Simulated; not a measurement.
The structure below was relaxed with r2SCAN/PAW, no SOC.

```xyz
8
Lattice="6.6489 -2.0051 0.0000 6.6489 2.0051 0.0000 -1.2104 0.0000 6.8375" Properties=species:S:1:pos:R:3 pbc="T T T"
As     8.4636     0.0000     3.8446
As     2.4186     0.0000     0.4290
As    12.0882     0.0000     2.1374
As     4.8319     0.0000     5.5555
Ga    -1.2098     0.0000     6.8368
Ga     6.0469     0.0000     3.4214
Ga     2.4131     0.0000     5.1292
Al     9.6699     0.0000     1.7054
```

Q: Find the space group and the Wyckoff positions.

A: Space group Cm (No. 8); a = 13.2977 Å, b = 4.0102 Å, c = 6.9438 Å, α = 90.00°, β = 100.04°, γ = 90.00°

| atom | site | symmetry | x | y | z |
|---|---|---|---|---|---|
| As | 2a | m | 0.1876 | 0.5000 | 0.5623 |
| As | 2a | m | 0.1876 | 0.0000 | 0.0627 |
| As | 2a | m | 0.4375 | 0.5000 | 0.3126 |
| As | 2a | m | 0.4373 | 0.0000 | 0.8125 |
| Ga | 2a | m | 0.0000 | 0.0000 | 0.9999 |
| Ga | 2a | m | 0.0003 | 0.5000 | 0.5004 |
| Ga | 2a | m | 0.2497 | 0.0000 | 0.7502 |
| Al | 2a | m | 0.2499 | 0.5000 | 0.2494 |

Q: Describe the coordination.

A: The crystal has 16 atoms in its conventional cell. Cell: a = 13.298 Å, b = 4.010 Å, c = 6.944 Å, α = γ = 90.00°, β = 100.04°. As1 is surrounded by 3 Ga at 2.454–2.455 Å and 1 Al at 2.456 Å (tetrahedral). As2 is surrounded by 2 Al at 2.452 Å and 2 Ga at 2.454–2.456 Å (tetrahedral). As3 sees 1 Al at 2.457 Å and 3 Ga at 2.457 Å (tetrahedral). As4 is surrounded by 4 Ga at 2.456 Å (tetrahedral). Ga1 sees 4 As at 2.456–2.457 Å (tetrahedral). Ga2 sees 4 As at 2.454–2.457 Å (tetrahedral). Ga3 sees 4 As at 2.454–2.456 Å (tetrahedral). Al sees 4 As at 2.452–2.457 Å (tetrahedral). (Neighbours: up to the widest gap in distance over summed covalent radii, below 1.35, at either atom; cation-cation and far metal-metal contacts left out.)

Each cell is one ordered arrangement of few atoms, which overstates ordering effects compared with a random alloy. Whether these cells are dynamically stable was not tested. The cell was made from GaAs by this change: x(Al) = 0.25, 8 atoms, Cm.
